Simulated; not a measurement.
The complex Al vacancy + N interstitial in fcc Al (N relaxed to 2.26 Å from the emptied Al site, in the octahedral void beside it, with five Al neighbours) and its isolated parts, neutral cells.

These are PBE, PAW (plane waves to 420 eV) values and carry that method's errors. Details: 108-site cell; 4×4×4 shifted k-points; energies good to tenths of an eV; the relaxation kept the symmetry of the starting site.

```
defect                                  charge  E_f, elements as references (eV)
--------------------------------------  ------  --------------------------------
Al vacancy                                   0                              0.58
N interstitial [void with 4Al nearest]       0                             -0.83
Al vacancy + N interstitial                  0                              0.06
```

Binding energy, the parts less the complex: 0.58 + -0.83 − (0.06) = -0.31 eV, not bound in this symmetry-held arrangement. N in another void beside the vacancy, such as a tetrahedral one, could lie lower, so this doesn't rule out binding.
